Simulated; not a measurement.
The parent structure is BN in the zinc blende structure (space group F-43m, No. 216; a = 3.606 Å).

One thing is altered: every lattice vector is shortened by 2.79 %; the atoms relax in the strained cell.

Levels (PAW): PBEsol (420 eV, without spin-orbit coupling); r2SCAN (500 eV, no spin-orbit coupling); HSE06 (420 eV, no SOC).

One geometry, relaxed with PBEsol, under each level:

Notes on the quantities. hole mass: degenerate bands, along [100].

| level | band gap | lowest conduction level above the VBM at special points | electron mass | hole mass | pressure |
|---|---|---|---|---|---|
| PBEsol | 4.38 eV | X 4.38 eV; U 7.03 eV; K 7.03 eV; Γ 9.21 eV | 0.86 mₑ along k, 0.29 mₑ across (at X) | 0.50, 0.50, 0.54 mₑ (at Γ) | 38.19 GPa |
| r2SCAN | 5.11 eV | X 5.11 eV; U 7.82 eV; K 7.82 eV; Γ 10.03 eV | 0.84 mₑ along k, 0.29 mₑ across (at X) | 0.49, 0.49, 0.51 mₑ (at Γ) | 40.58 GPa |
| HSE06 | (withheld) | (withheld) | – | – | – |

**Question.** Give the withheld HSE06 results.

**Answer.** 
- HSE06, band gap: 5.91 eV
- HSE06, lowest conduction level above the VBM at special points: X 5.91 eV; U 8.68 eV; K 8.68 eV; Γ 11.05 eV

Single points use the geometry relaxed with PBEsol. Their cutoffs differ, which shifts pressures a little. HSE06 was sampled on its mesh, a few special points and the semilocal edge points, so its gap is an upper bound. Effective masses come from finite differences of ±0.01 Å⁻¹. Along k means along the line from Γ to the band edge. No phonon test of stability was made.
